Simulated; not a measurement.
A structure of (Al,Ga)2O3 alloy cell Al11GaO18 (corundum start) off equilibrium:

```xyz
30
Lattice="4.8304 0.0000 0.0000 -2.4152 4.1833 0.0000 0.0000 0.0000 13.1594" Properties=species:S:1:pos:R:3 pbc="T T T"
Al     2.4152     4.1833    11.2237
Al     2.4152     1.3944     2.4256
Al     0.0000     2.7889     6.8555
Al     2.4152     4.1833     4.5960
Al     2.4152     1.3944     9.0220
Al     0.0000     2.7889     0.2439
Al     2.4152     4.1833     1.9240
Ga     2.4152     1.3944     6.2805
Al     0.0000     2.7889    10.7181
Al     2.4152     4.1833     8.5504
Al     2.4152     1.3944    12.9025
Al     0.0000     2.7889     4.1209
O     -1.4466     2.8505     5.4661
O      3.3550     0.0058     9.8872
O      0.9394     1.3966     1.0933
O      0.7767     4.0108     5.4661
O      0.7428     1.2749     9.8872
O      3.1550     2.6714     1.0933
O      3.9139     1.4038     7.7141
O      1.4747     2.7902    12.0703
O     -0.9362     4.1905     3.2780
O      1.6578     2.6877     7.7141
O     -0.7385     4.0653    12.0703
O      4.0847     1.2772     3.2780
O      1.6740     0.0918     7.7141
O     -0.7362     1.5110    12.0703
O      1.6820     2.8988     3.2780
O      0.6699     1.5052     5.4661
O      3.1479     2.9026     9.8872
O      3.1512     0.1153     1.0933
```

These are PBE (plane waves to 420 eV, PAW) values and carry that method's errors. No spin–orbit coupling. Its k-point mesh 5×5×2, Fermi–Dirac width 0.01 eV.

Q: What forces act on the atoms (eV/Å, in the order given), and what is the pressure?

A: 
```tsv
atom	Fx	Fy	Fz
Al1	0.000	0.000	-0.009
Al2	0.000	0.000	-0.013
Al3	0.000	0.000	-0.114
Al4	0.000	0.000	0.096
Al5	0.000	0.000	0.013
Al6	0.000	0.000	-0.012
Al7	0.000	0.000	0.015
Ga8	0.000	0.000	-0.181
Al9	0.000	0.000	-0.004
Al10	0.000	0.000	0.002
Al11	0.000	0.000	-0.001
Al12	0.000	0.000	0.081
O13	-0.024	-0.029	-0.024
O14	-0.064	-0.026	0.018
O15	-0.052	-0.021	-0.008
O16	-0.013	0.035	-0.024
O17	0.009	0.069	0.018
O18	0.008	0.055	-0.008
O19	0.085	0.001	0.083
O20	0.054	-0.001	-0.005
O21	0.039	-0.019	-0.022
O22	-0.044	0.073	0.083
O23	-0.026	0.047	-0.005
O24	-0.003	0.044	-0.022
O25	-0.042	-0.074	0.083
O26	-0.028	-0.047	-0.005
O27	-0.036	-0.024	-0.022
O28	0.037	-0.007	-0.024
O29	0.055	-0.042	0.018
O30	0.044	-0.034	-0.008
```

Pressure: 0.10 GPa.
